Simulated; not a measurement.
# ZnSiP2: response to strain

The parent structure is ZnSiP2 in the chalcopyrite structure (space group I-42d, No. 122; a = 5.3529 Å, c = 10.4456 Å). Axes: x, y, z lie along a, b, c of the conventional cell.

Strains are applied to the cell and any free atomic positions relax; under biaxial strain the out-of-plane vector relaxes too.

Calculations: PBEsol, PAW, 420 eV (no spin-orbit coupling), earlier PAW set.

Notes on the quantities. energy relative to the base: free energy F.

| variant | energy relative to the base | band gap | shortest interatomic distance |
|---|---|---|---|
| base | 0 meV/atom | 1.16 eV | 4.261 bohr |
| biaxial strain +1.13 %, plane normal [001], relaxed out of plane | +2.0 meV/atom | ___ | 4.273 bohr |
| biaxial strain +3.25 %, plane normal [001], relaxed out of plane | +16 meV/atom | 0.83 eV | ___ |
| tensor shear ε_xz = −0.95 % | +1.5 meV/atom | ___ | 4.250 bohr |

Task: What belongs in the blanks?

Result: 
- biaxial strain +1.13 %, plane normal [001], relaxed out of plane, band gap: 1.03 eV
- biaxial strain +3.25 %, plane normal [001], relaxed out of plane, shortest interatomic distance: 4.293 bohr
- tensor shear ε_xz = −0.95 %, band gap: 1.12 eV

Whether these cells are dynamically stable was not tested.
